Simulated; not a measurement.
Short convergence ladders for Al (Fm-3m, 1 atom in the cell)

```
CELL_PARAMETERS angstrom
      0.00000     2.03107     2.03107
      2.03107     0.00000     2.03107
      2.03107     2.03107     0.00000
ATOMIC_POSITIONS crystal
  Al 0.00000 0.00000 0.00000
```

Base method: PBEsol, PAW files made with PBE (plane waves).

Base settings: basis.ecutwfc = 30.9 Ry; kpoints.mp_grid.grid = 14 14 14; hamiltonian.xc = pbesol; hamiltonian.pseudopotentials = {kind: paw} (the program's default PAW files); scf.occupations.method = gaussian; scf.occupations.width = 0.0073 Ry.

**The width of Fermi-Dirac smearing**

In this ladder: kpoints.mp_grid.grid = 23 23 23; scf.occupations.method = fermi_dirac.

Narrow widths need finer meshes than wide ones, so the last steps can hold mesh noise.

Only energies are tabulated; the forces are zero by symmetry.

```tsv
scf.occupations.width	free energy less the last step's (meV/atom)	energy extrapolated to zero width less the last step's (meV/atom)
0.0735 Ry	-670.84	-0.22
0.0367 Ry	-166.58	-1.08
0.022 Ry	-59.35	-0.86
0.0147 Ry	-25.89	-0.51
0.0073 Ry	-5.17	-0.01
0.0037 Ry	0.00	0.00
```

Widest scf.occupations.width that holds the energy extrapolated to zero width within 1 meV/atom of the last step, with all finer ones: 0.022 Ry; the step before is off by 1.1 meV/atom.

Widest scf.occupations.width that holds the free energy within 2 meV/atom: not settled: the last two steps still differ by 5.2 meV/atom, over half the tolerance, so the ladder does not show it.

The extrapolation to zero width removes most of the smearing's effect on the energy.

**The width of cold smearing**

In this ladder: kpoints.mp_grid.grid = 23 23 23; scf.occupations.method = cold.

Narrow widths need finer meshes than wide ones, so the last steps can hold mesh noise.

Only the free energy is tabulated; the forces are zero by symmetry.

```tsv
scf.occupations.width	free energy less the last step's (meV/atom)
0.0735 Ry	-3.89
0.0367 Ry	-0.98
0.022 Ry	0.00
0.0147 Ry	0.15
0.0073 Ry	0.07
0.0037 Ry	0.00
```

Widest scf.occupations.width that holds the free energy within 0.5 meV/atom of the last step, with all finer ones: 0.022 Ry; the step before is off by 0.98 meV/atom.

On the base run: the starting cell has typed, rounded lattice constants, without a prior relaxation at this level. Its lattice was rescaled by up to half a per cent. The program's pressure includes its estimate of the finite-basis (Pulay) stress.

Left out of this page: 4 runs of the series outside the window shown, repeating another row's setting, or not comparable.

Keys are those of the program.
